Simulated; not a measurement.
## Metal–Te bond length (Å) in related cells

A. MgTe (zinc blende, F-43m)
B. CdTe (zinc blende, F-43m)
C. HgTe (zinc blende, F-43m)

Plane-wave PAW calculations with the program, its default PAW set. Each column's cells are at rest at that level. The structures are the rest points that the relaxations reached, not proven lowest. Atoms count as bonded under 1.18 times the sum of their covalent radii (1.35 for H and a metal); two metal atoms count in their first shell alone, and not where both have two or more other neighbours. Mean, with the range where bonds differ.

```
cell    PBE
----  -----
A     2.819
B     2.866
C     2.881
```

With PBE the value is lowest for A and highest for C.
